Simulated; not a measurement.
## Ir3Nb (1 1 0) on silicon (1 1 0) (film strained to the substrate, faces as cut)

A periodic stack without vacuum, Ir3Nb (1 1 0) on silicon (1 1 0) (film strained to the substrate, faces as cut): substrate slab Si16, film Nb3Ir11, surface cells [[0, -1], [1, -1]] and [[1, 0], [1, 1]], film strained by -1.4 and -1.4 %, faces Si/Si and Ir/Ir as cut (like faces can put a slab off its formula).

The start was prepared with a machine-learned potential, and the result is one local minimum, with the in-plane cell held and forces under 0.04 eV/Å; the film can end far from its bulk form.

Methods: PBE (plane waves to 420 eV, PAW); r2SCAN (plane waves to 500 eV, PAW). Geometries and values that name no level are of the first. Scalar-relativistic, without spin–orbit coupling; the runs are not spin-polarised; PBE gaps are too small against experiment. Its k-point mesh 10×6×1, Fermi–Dirac width 0.05 eV.

- interface area = 21.2 Å²
- period = 25.06 Å
- gaps between the outermost planes at the two interfaces = 1.06 and 1.00 Å
- Ir–Si contacts across the interfaces within 1.22 times the sum of covalent radii = 14, mean 2.49 Å
- Nb–Si contacts across the interfaces within 1.22 times the sum of covalent radii = 1, mean 2.79 Å
- hole barrier (PBE, at the middle of a substrate layer that carries a field) = 0.20 eV
- electron barrier (PBE, at the middle of a substrate layer that carries a field) = 0.41 eV
- hole barrier (r2SCAN on the PBE geometry, at the middle of a substrate layer that carries a field) = 0.27 eV
- electron barrier (r2SCAN on the PBE geometry, at the middle of a substrate layer that carries a field) = 0.53 eV
- slope of the mean potential energy in the substrate = -3.2 MV/cm × e

```xyz
30
Lattice="3.8678 -0.0004 -0.0203 3.8679 5.4701 -0.0785 0.8301 2.4191 25.0338" Properties=species:S:1:pos:R:3 pbc="T T T"
Si     2.3215     2.3234     2.6346
Si     4.2945     3.6848     2.4486
Si     5.2045     4.4371     0.3066
Si     1.8807     1.5266     0.4670
Si     2.3231     2.3409     6.4201
Si     4.2567     3.7012     6.3124
Si     4.2389     5.0660     4.3735
Si     2.3086     0.9332     4.5191
Si     2.3437     2.3778    10.3167
Si     4.2768     3.7219    10.1363
Si     4.2655     5.0961     8.2226
Si     2.3320     0.9912     8.3742
Si     2.3664     1.5632    14.7614
Si     4.2936     4.2722    14.0452
Si     4.2883     5.2083    11.9387
Si     2.3543     1.0941    12.3400
Nb     6.2453     4.2942    17.1910
Ir     6.2446     7.0296    17.2414
Ir     4.3045     2.8529    15.7955
Ir     4.3039     5.6834    15.8248
Nb     6.2594     7.0595    19.9692
Ir     6.2629     4.3172    19.9912
Ir     4.3165     5.6624    18.6245
Ir     4.3197     2.9475    18.6380
Nb     6.2522     4.3580    22.7413
Ir     6.2839     7.0716    22.7198
Ir     4.3391     2.9689    21.4388
Ir     4.3485     5.7086    21.4040
Ir     4.0579     5.7576    24.3647
Ir     4.5685     3.0182    24.3099
```
